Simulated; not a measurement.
**ZnF2: response to strain**

Consider ZnF2 in the rutile structure (space group P4_2/mnm, No. 136).

```
ZnF2
1.0
    4.80114     0.00000     0.00000
    0.00000     4.80114     0.00000
    0.00000     0.00000     3.17490
Zn F
2 4
Direct
  0.00000   0.00000   0.00000
  0.50000   0.50000   0.50000
  0.30440   0.30440   0.00000
  0.80440   0.19560   0.50000
  0.19560   0.80440   0.50000
  0.69560   0.69560   0.00000
```

Cartesian axes are those of the cell as printed.

Strains are applied to the cell and any free atomic positions relax; under biaxial strain the out-of-plane vector relaxes too.

Method: PBE/PAW, scalar-relativistic without spin-orbit coupling.

```tsv
biaxial strain, plane normal [001], relaxed out of plane (%)	out-of-plane strain (%)
-3	3.05
-2.4	2.39
-1.8	1.75
-1.2	?
-0.6	0.56
0	0.00
```

Question: Fit ε⊥ = −νε + γε² (strains in %) to the rows shown and predict the withheld row.

Answer: Least squares on the printed values gives ν = 0.91 (the biaxial Poisson response) and γ = 0.036 (largest residual 0.00 %); this predicts 1.14 %, and the run gives 1.14 %, in agreement.

No phonon test of stability was made.
